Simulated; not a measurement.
BaTiO$_{3}$ under load (set up as tetragonal P4mm, but relaxed under this pressure to a practically cubic cell with almost no polar displacement), PBEsol with spin-orbit coupling, rigid bands run with an electronic-structure code. Condition of this run: hydrostatic pressure 10 GPa (the target of the relaxation). Band gap 1.86 eV, N_c = 6.06e19 cm⁻³ and N_v = 1.05e20 cm⁻³ at 300 K, conductivity masses along c of 0.658 mₑ (electrons) and 1.36 mₑ (holes). Take k_BT = 0.02585 eV.

Question: What thermal injection velocity √(2k_BT/πm) limits a ballistic channel?

Answer: 6.63e6 cm/s for electrons and 4.61e6 cm/s for holes, a ratio of √(m_h/m_e) = 1.44, for dilute carriers.

Question: A film of it is 3 nm thick. Estimate the confinement energies in an infinite well.

Answer: ħ²π²/(2m t²) = 0.376 eV·nm²/(m/mₑ × t²) gives 63.5 meV for electrons and 30.7 meV for holes, so the gap would widen to about 1.95 eV. Finite barriers and nonparabolic bands lower this, and with several valleys or bands the heaviest mass along the normal sets the lowest level, not this average.

Question: What built-in voltage has an abrupt junction with N_A = 1e17 and N_D = 1e17 cm⁻³, all dopants ionised?

Answer: V_bi = E_g/e − (k_BT/e) ln(N_c N_v/(N_A N_D)) = 1.86 − 0.02585 × 13.36 = 1.51 V, for the computed gap.

Rigid bands with the computed gap, which PBEsol typically puts too low; masses take one relaxation time for all states.
